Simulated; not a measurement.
# Amorphous Si$_{99}$

It comes from a first-principles melt-quench run, relaxed afterwards. The hot cell started wider than the set density and was brought back towards it in steps. It is a model cell: composition and starting density were chosen by hand, and all elements were melted together. No dispersion term was used.

All values below come from PBE, scalar-relativistic without spin-orbit coupling (plane waves to 420 eV, PAW). Geometry, pressure, stress and energy are those of the PBE run. Its sampling: a 2×2×2 Γ-centred mesh; Fermi-Dirac width 0.05 eV; no spin polarisation. The levels at the Fermi energy are partly filled. A closed spacing in one fast-quenched cell at PBE doesn't show the material to be a metal.

| Item | Result |
|---|---|
| Number of atoms in the cell | 99 |
| Density (volume relaxed, without dispersion) | 2.32 g/cm³ |
| Volume per atom | 20.14 Å³ |
| Pressure on a 2×2×2 Γ-centred mesh | 0.04 GPa |
| Largest force and stress component on that mesh (the relaxation ran on one k-point at (1/4, 1/4, 1/4)) | 0.17 eV/Å and 0.1 GPa |
| Energy relative to silicon (lowest mix at this level among the phases computed, not always the ambient ones) | 25.5 kJ/mol of atoms |
| Gap on a 2×2×2 Γ-centred mesh (PBE) | within the smearing (under twice its width) |

Cut-offs for bonds: Si-Si 2.68 Å.

The mean coordination of Si is 4.06 (2 with 3, 89 with 4, 8 with 5) and the mean Si-Si bond comes out as 2.396 Å (spread 0.060 Å, 201 counted). The bond angle at Si is mean 107.6°, spread 16.4°.

Its density started from a set value of 2.30 g/cm³. The quench (nominally 140 K/ps over its main leg) was far faster than any real one, so the model tends to hold more defects than a real film. A cell of this size samples the disorder only roughly. Volume and shape were free in the relaxation. On a 2×2×2 Γ-centred mesh force components of up to 0.17 eV/Å stay, since the relaxation ran on one k-point at (1/4, 1/4, 1/4).
